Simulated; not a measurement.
For SiS2 (I-42d, No. 122; start COD 1528804; the formula has other measured phases), PBE-D3(BJ) (PAW) gives:

| Item | Value |
|---|---|
| lattice constant a | 5.398 Å |
| lattice parameter c | 8.762 Å |
| cohesive energy | 4.46 eV/atom |

Q: What does r²SCAN+rVV10 (plane waves, PAW) give for the same quantities?

A: 
- lattice constant a: 5.461 Å (grows by 1.2 %)
- lattice parameter c: 8.728 Å (drops by 0.4 %)
- cohesive energy: 4.40 eV/atom (falls by 0.06 eV/atom)

Changes are worked out from the printed values.

Unless a cell is named, each level is at its own relaxed cell (PBE-D3(BJ) 21.28, r²SCAN+rVV10 21.69 Å³/atom).

Caveats: the relaxation could not lower the start's symmetry, so the cell can be a saddle point above a distorted one (PBE-D3(BJ), r²SCAN+rVV10). The program's density-functional and Hartree–Fock values are scalar-relativistic unless marked +SOC, with PAW data made under PBE.
